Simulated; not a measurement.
CdSe: response to strain

Consider CdSe in the zinc blende structure (space group F-43m, No. 216; a = 6.196 Å). Axes: x, y, z lie along the cube axes.

Strains are applied to the cell and any free atomic positions relax; under biaxial strain the out-of-plane vector relaxes too; under stress the whole cell relaxes.

The values are results of PBE, spin-orbit coupling left out, earlier PAW set, not measurements.

Notes on the quantities. pressure: mean of the normal stresses, compression positive.

| variant | band gap | electron mass | pressure |
|---|---|---|---|
| base | 0.49 eV | 0.052 mₑ (at Γ) | -0.01 GPa |
| biaxial strain −4.63 %, plane normal [001], relaxed out of plane | 0.40 eV | 0.069 mₑ out of plane, 0.045 mₑ in plane (at Γ) | 1.46 GPa |
| biaxial strain −0.20 %, plane normal [110], relaxed out of plane | 0.49 eV | 0.052 mₑ (at Γ) | 0.10 GPa |
| biaxial strain +3.82 %, plane normal [110], relaxed out of plane | 0.21 eV | – | -1.79 GPa |
| isotropic strain −0.59 % | 0.53 eV | 0.055 mₑ (at Γ) | 0.82 GPa |
| isotropic strain +0.56 % | 0.46 eV | 0.049 mₑ (at Γ) | -0.73 GPa |
| isotropic strain +1.24 % | 0.42 eV | 0.046 mₑ (at Γ) | -1.52 GPa |
| uniaxial strain ε_zz = +0.70 % | 0.47 eV | 0.051 mₑ (at Γ) | -0.31 GPa |
| uniaxial stress, 2 GPa compression along x | 0.25 eV | – | – |
| uniaxial stress, 0.5 GPa tension along z | 0.46 eV | 0.055 mₑ along z, 0.049 mₑ across (at Γ) | – |

A biaxial case was relaxed in a doubled cell and then solved in the primitive one. Effective masses come from finite differences of ±0.01 Å⁻¹. Stability under load was not tested beyond the relaxation. The zero or small gap of CdSe under biaxial strain +3.82 %, plane normal [110], relaxed out of plane and CdSe under uniaxial stress, 2 GPa compression along x can change with the level of theory.
